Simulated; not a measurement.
Band offset of AlP/ZnS (001) on AlP by the potential line-up, from a (001) superlattice of 6 double layers of AlP and 6 of ZnS (both in the zinc blende type), in-plane lattice that of AlP; at each interface one plane holds the two cations half and half, in a 1x2 pattern; the cell holds Zn12Al12P12S12. Offsets are the edge of ZnS less that of AlP.

Levels used, each named beside its values: PBE (plane waves to 420 eV, PAW); HSE06 (plane waves to 420 eV, PAW). Geometries and values that name no level are of the first. Scalar-relativistic, without spin–orbit coupling; PBE gaps are too small against experiment. Its k-point mesh 6×3×1, Fermi–Dirac width 0.01 eV. HSE06 ran on meshes of its own (5×5×4); its edges and gaps are taken over the mesh and over extra points off it, mostly where PBE has its edges.

| quantity (eV) | AlP | ZnS |
|---|---|---|
| valence edge over the bulk's mean potential (HSE06) | 2.187 | 1.431 |
| conduction edge over the same (HSE06) | 4.504 | 4.551 |

In the superlattice the mean electrostatic potential energy in ZnS lies -0.328 eV against that in AlP (PBE).

Q: Work out the offsets and the type of alignment.

A: Valence: 1.431 − (2.187) + (-0.328) = -1.084 eV. Conduction: 4.551 − (4.504) + (-0.328) = -0.281 eV. The junction is type II (staggered).
